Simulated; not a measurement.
A 16-atom cell of (Al,Ga)N started in the wurtzite structure, site fractions Al 0.625, Ga 0.375, short-range order -0.07 in the first shell of the mixed sites (0 is random, a negative value favours unlike neighbours), space group P1 at the end. The mixed sublattice has 8 sites.

The mixing enthalpy is taken against the end members in the wurtzite type, relaxed in the same cell and mesh.

Calculation: PBE (plane waves to 420 eV, PAW). No spin–orbit coupling; PBE gaps are too small against experiment. Its k-point mesh 3×4×4, Fermi–Dirac width 0.01 eV.

| cell | energy at zero smearing (eV) | PBE gap (eV) |
|---|---|---|
| AlN | -7394.030 | 4.035 |
| GaN | -33343.342 | 1.710 |
| Al5Ga3N8 | -17124.959 | 3.112 |

Question: Work out the mixing enthalpy per mixed site and the interaction parameter Ω of a regular solution, and the gap bowing b.

Answer: With x = 3/8 of the second end member, ΔH = [-17124.959 − 5/8 × (-7394.030) − 3/8 × (-33343.342)] / 8 = 8 meV against the separate end members. Ω = ΔH / x(1 − x) = 34 meV. b = [0.625 × 4.035 + 0.375 × 1.710 − 3.112] / x(1 − x) = 0.2 eV, from this one cell.
